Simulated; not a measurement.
Starting structure for O on the 1x1 (110) surface of zinc-blende AlP (cut with top plane Al + P), one in a 2x1 cell, started at the site 'bridge Al-P (span 4.8 Å)'.

Host crystal: zinc-blende AlP, with a band gap (PBE, scalar-relativistic without spin-orbit coupling).

```xyz
21
Lattice="7.7899 0.0000 0.0000 0.0000 5.5083 0.0000 0.0000 0.0000 27.0000" Properties=species:S:1:pos:R:3 pbc="T T T"
Al     1.9475     3.0548    10.0599
Al     5.8424     3.0548    10.0599
P      0.0000     4.1701     9.4307
P      3.8949     4.1701     9.4307
Al     0.0000    -0.1288    11.4790
Al     3.8949    -0.1288    11.4790
P      1.9475     1.2537    11.5574
P      5.8424     1.2537    11.5574
Al     1.9475     2.6540    13.5001
Al     5.8424     2.6540    13.5001
P      0.0000     4.0576    13.4999
P      3.8949     4.0576    13.4999
Al     0.0000    -0.1290    15.5208
Al     3.8949    -0.1290    15.5208
P      1.9475     1.2534    15.4428
P      5.8424     1.2534    15.4428
Al     1.9475     3.0545    16.9403
Al     5.8424     3.0545    16.9403
P      0.0000     4.1699    17.5692
P      3.8949     4.1699    17.5692
O      0.9737     0.8581    18.3493
```

Calculation: PBE (plane waves to 420 eV, PAW).

Model: 21-atom slab, 8.1 Å thick at the start under the adsorbate (thin: gaps and levels are the slab's own), 3x4x1 mesh, Fermi-Dirac 0.01 eV, dipole correction, 8 atoms held, the rest relaxed; no symmetry held; spin-polarised, no spin-orbit, no U, no dispersion correction. Held atoms (counted from 1): 1, 2, 3, 4, 5, 6, 7, 8.

Which atoms move most when this structure relaxes, how far, and what energy is gained?

the energy falls by 4.19 eV; the adsorbate ended below the top plane of the host. The run ends with a moment of 0.0 μB a cell. At the end it is bonded to Al + P. In PBE it is, or lies within 0.03 eV of, the lowest of the starts that converged. Moves over a fifth of the largest (Å, atoms counted from 1):

| atom | Δx | Δy | Δz |
|---|---|---|---|
| O21 | 0.97 | 0.96 | -1.51 |
| Al17 | 0.00 | 0.42 | 0.39 |

Path of the relaxation:

| step | E − E_final (eV) |
|---|---|
| 1 | 4.194 |
| 4 | 3.117 |
| 6 | 2.627 |
| 9 | 1.449 |
| 11 | 0.599 |
| 14 | 0.042 |
| 16 | 0.002 |
| 19 | 0.000 |
